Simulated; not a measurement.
A self-consistent single point of zinc-blende AlN (2 atoms in the cell; R3m, since one atom is moved off its site) with the unnamed code. Zinc blende is a metastable phase of AlN; the ground state is wurtzite.

Method: PBEsol, default PAW files made with PBE (plane waves; the unnamed code).

The change in words: lattice scaled by 0.98; kpoints.mp_grid.grid: 10 10 10 → 8 8 8. Reference geometry:
```xyz
2
Lattice="0.0000 2.2010 2.2010 2.2010 0.0000 2.2010 2.2010 2.2010 0.0000" Properties=species:S:1:pos:R:3 pbc="T T T"
Al     0.0289     0.0289     0.0289
N      1.1005     1.1005     1.1005
```

Reference input (self-consistent single point, DFT, PBEsol, plane waves, default PAW files made with PBE): basis.ecutwfc = 30.9 Ry; kpoints.mp_grid.grid = 10 10 10; hamiltonian.xc = pbesol; hamiltonian.pseudopotentials = {kind: paw} (the program's default PAW files); scf.occupations.method = fermi_dirac; scf.occupations.width = 0.0037 Ry. This run's input differs from it in these lines:

Unnamed-code input:
```diff
@@ -2,5 +2,5 @@
   lattice:
-    - [0.00000000, 2.20095000, 2.20095000]
-    - [2.20095000, 0.00000000, 2.20095000]
-    - [2.20095000, 2.20095000, 0.00000000]
+    - [0.00000000, 2.15693100, 2.15693100]
+    - [2.15693100, 0.00000000, 2.15693100]
+    - [2.15693100, 2.15693100, 0.00000000]
   atoms:
@@ -12,3 +12,3 @@
   mp_grid:
-    grid: [10, 10, 10]
+    grid: [8, 8, 8]
 hamiltonian:
```

Output, abridged:

```
SCF iter   1: F=—  HF=-905.872725 eV  |F-HF|=—  |Δ(HF+E_count)|=         —  Δρ=1.01e-2  dr2=2.14e-2  ethr=1.77e-3  ⟨swp⟩=4.7  Hψ=3805  notcnv=0
all-band conjugate gradients solve this SCF's bands
preconditioner: auto → none
SCF iter   2: F=—  HF=-905.867201 eV  |F-HF|=—  |Δ(HF+E_count)|=   5.52e-3  Δρ=4.03e-3  dr2=2.43e-3  ethr=2.67e-4  ⟨swp⟩=2.7  Hψ=1412  notcnv=0
SCF iter   3: F=—  HF=-905.866441 eV  |F-HF|=—  |Δ(HF+E_count)|=   7.60e-4  Δρ=6.36e-4  dr2=3.85e-5  ethr=3.03e-5  ⟨swp⟩=2.7  Hψ=810  notcnv=0
SCF iter   4: F=—  HF=-905.866456 eV  |F-HF|=—  |Δ(HF+E_count)|=   1.50e-5  Δρ=5.90e-5  dr2=2.43e-7  ethr=4.81e-7  ⟨swp⟩=1.3  Hψ=556  notcnv=0
iter 5 did not close the SCF: its close was put off for the readings that it lacked (scf_convergence_deferred on its scf_iter line)
SCF iter   5: F=-905.866456 eV  HF=-905.866456 eV  |F-HF|=5.69e-10  |Δ(HF+E_count)|=   1.04e-7  Δρ=6.03e-6  dr2=3.50e-9  ethr=3.04e-9  ⟨swp⟩=2.3  Hψ=777  notcnv=0
SCF iter   6: F=-905.866456 eV  HF=-905.866456 eV  |F-HF|=4.31e-11  |Δ(HF+E_count)|=  4.28e-10  Δρ=7.16e-7  dr2=7.21e-11  ethr=4.37e-11  ⟨swp⟩=1.6  Hψ=1575  notcnv=0
SCF 1 converged in 6 iterations: F = -905.866456 eV  dr2 = 7.21e-11
Free energy (F): -905.866456 eV
Internal energy: -905.866456 eV  (E = F + TS)
E sigma→0 (E₀):  -905.866456 eV
Fermi energy:    8.934967 eV
--- Forces (eV/Å), atoms counted from 1 ---
  atom   1  Al    -0.51510318    -0.51510318    -0.51510318
  atom   2  N      0.51510684     0.51510684     0.51510684
--- Stress (GPa, compression-positive) ---
        9.971632       2.833560       2.833560
        2.833560       9.971632       2.833560
        2.833560       2.833560       9.971632
  P = ⅓ Tr σ = 9.9716 GPa (99.716 kbar)
  The stress holds the Pulay correction. Without it, at fixed plane waves, as pw.x and ABINIT print it: P = 9.4346 GPa
```

The run converged in 6 iterations. Against the reference run the free energy goes up by 12.7 meV/atom, the pressure goes from -2.90 to 9.97 GPa, the largest force goes from 0.766 to 0.892 eV/Å and the gap on the mesh goes from 3.109 to 3.139 eV.

The starting cell has typed, rounded lattice constants, without a prior relaxation at this level. Its lattice was rescaled by up to half a per cent. One atom was moved a little off its site on purpose. For this run, on top of that: lattice scaled by 0.98. With a pressure of about 10 GPa the cell is away from its equilibrium volume at this level. The unnamed code's pressure includes its estimate of the finite-basis (Pulay) stress. Without the estimate this run gives 9.43 GPa.
